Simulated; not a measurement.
V_Ga+V_O in beta Ga2O3 (start: the Ga(1) site; O(1) 1.86 Å away; 120-site cell, 2×2×2 shifted sampling), charge +1. All values below come from PBE, PAW (plane waves to 420 eV).

```yaml
total_energy_of_the_defect_cell: -218132.4680 eV
total_energy_of_the_perfect_cell: -222481.4397 eV
"μ(Ga) in alpha gallium, atoms added −1": -3783.0212 eV
"μ(O) in O2 molecule in a box, atoms added −1": -564.9684 eV
"Δμ(Ga), Ga-rich": 0.000 eV
"Δμ(O), Ga-rich": -3.037 eV
valence-band maximum on the cell's zero: 7.561 eV
image_correction_with_alignment: -0.186 eV
fermi_level_above_the_maximum: 1.60 eV
```

Problem. Work out the formation energy.

Solution. E_f = E(defect) − E(perfect) − Σ n μ + q (E_VBM + E_F) + E_corr = 4348.972 − (4351.027) + (9.161) + (-0.186) = 6.92 eV.
